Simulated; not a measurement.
Reference: ZnO (P6_3mc), PBE with spin-orbit coupling, rigid bands (plane waves, PAW); axes and stresses refer to this cell.

```
ZnO
1.0
    3.22991     0.00000     0.00000
   -1.61495     2.79718     0.00000
    0.00000     0.00000     5.21468
Zn O
2 2
Cartesian
  0.00000   1.86479  -0.01018
  1.61495   0.93239   2.59716
  0.00000   1.86479   1.96568
  1.61495   0.93239   4.57303
```

hole mass along z: 2.8 mₑ
hole conductivity mass: 2.1 mₑ
Seebeck coefficient, p-type 1e19 cm⁻³: 436 μV/K

Problem. Change: biaxial stress in the c plane of -6.6 GPa (compression positive). What happens to hole mass along z, hole conductivity mass, Seebeck coefficient, p-type 1e19 cm⁻³?

Solution. hole mass along z grows to 3.3 mₑ; hole conductivity mass moves little, to 2.1 mₑ; Seebeck coefficient, p-type 1e19 cm⁻³ moves little, to 438 μV/K.

Problem. Change: biaxial stress in the c plane of 2.2 GPa (compression positive). What happens to hole mass along z, hole conductivity mass, Seebeck coefficient, p-type 1e19 cm⁻³?

Solution. hole mass along z falls to 2.7 mₑ; hole conductivity mass moves little, to 2.1 mₑ; Seebeck coefficient, p-type 1e19 cm⁻³ moves little, to 437 μV/K.

Problem. Change: biaxial stress in the c plane of 6.6 GPa (compression positive). What happens to hole mass along z, hole conductivity mass, Seebeck coefficient, p-type 1e19 cm⁻³?

Solution. hole mass along z drops to 2.6 mₑ; hole conductivity mass moves little, to 2.1 mₑ; Seebeck coefficient, p-type 1e19 cm⁻³ moves little, to 442 μV/K.

Problem. Change: hydrostatic pressure of -2.2 GPa (compression positive). What happens to hole mass along z, hole conductivity mass, Seebeck coefficient, p-type 1e19 cm⁻³?

Solution. hole mass along z moves little, to 2.8 mₑ; hole conductivity mass moves little, to 2.1 mₑ; Seebeck coefficient, p-type 1e19 cm⁻³ moves little, to 439 μV/K.

Problem. Change: uniaxial stress along c of -4.4 GPa (compression positive). What happens to hole mass along z, hole conductivity mass, Seebeck coefficient, p-type 1e19 cm⁻³?

Solution. hole mass along z falls to 2.7 mₑ; hole conductivity mass moves little, to 2.1 mₑ; Seebeck coefficient, p-type 1e19 cm⁻³ moves little, to 441 μV/K.

Problem. Change: uniaxial stress along c of 2.2 GPa (compression positive). What happens to hole mass along z, hole conductivity mass, Seebeck coefficient, p-type 1e19 cm⁻³?

Solution. hole mass along z goes up to 2.9 mₑ; hole conductivity mass moves little, to 2.0 mₑ; Seebeck coefficient, p-type 1e19 cm⁻³ moves little, to 432 μV/K.

Masses are for dilute carriers at 300 K, harmonic means over directions unless an axis is named. Seebeck coefficients are for the stated density at 300 K, with one relaxation time for all states and whether or not that doping can be reached. Stresses and pressures are the targets of the relaxation.  The structure type is held under load, also where the real crystal would transform.
